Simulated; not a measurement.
Band offset of GaP/GaAs (11-20) on GaAs by the potential line-up, from a (11-20) superlattice of 7 layers of GaP and 7 of GaAs (both in the wurtzite type), in-plane lattice that of GaAs; the cell holds Ga28P14As14 (GaP and GaAs held in this type, which need not be the stable form). Offsets are the edge of GaAs less that of GaP.

Methods: PBE (plane waves to 420 eV, PAW); HSE06 (plane waves to 420 eV, PAW). Geometries and values that name no level are of the first. No spin–orbit coupling; PBE gaps are too small against experiment. Its k-point mesh 5×5×1, Fermi–Dirac width 0.01 eV. HSE06 ran on meshes of its own (3×3×1, 3×3×5); its edges and gaps are taken over the mesh and over extra points off it, mostly where PBE has its edges.

```
quantity (eV)                                          GaP   GaAs
---------------------------------------------------  -----  -----
valence edge over the bulk's mean potential (HSE06)  2.695  1.297
conduction edge over the same (HSE06)                4.238  2.305
```

In the superlattice the mean electrostatic potential energy in GaAs lies +1.612 eV against that in GaP (PBE).

Problem. Work out the offsets and the type of alignment.

Solution. Valence: 1.297 − (2.695) + (+1.612) = +0.214 eV. Conduction: 2.305 − (4.238) + (+1.612) = -0.321 eV. The junction is type I (straddling).
